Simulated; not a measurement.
Consider MgO in the rock salt structure (space group Fm-3m, No. 225).

```yaml
crystal:
  lattice:
    - [0.00000, 2.10219, 2.10219]
    - [2.10219, 0.00000, 2.10219]
    - [2.10219, 2.10219, 0.00000]
  atoms:
    - { symbol: O, position: [0.00000, 0.00000, 0.00000] }
    - { symbol: Mg, position: [0.50000, 0.50000, 0.50000] }
```

Level of theory: r2SCAN (PAW, without spin-orbit coupling).

Before the change:

```
Property                  Result
-------------------  -----------
Lattice parameter a     420.4 pm
Band gap                 5.68 eV
Gap character        direct at Γ
```

Now apply this change: Ba takes the place of Mg on all its sites, then cell and atoms are relaxed.

Problem. What does the calculation give for the lattice parameter a after the change?

Solution. The lattice parameter a increases by 134.0 pm (420.4 pm → 554.4 pm).

Problem. How does this affect the band gap?

Solution. The band gap falls by 3.308 eV to 2.38 eV.

Problem. What happens to the gap character?

Solution. The gap character goes from direct at Γ to direct at X.

No phonon test of stability was made.
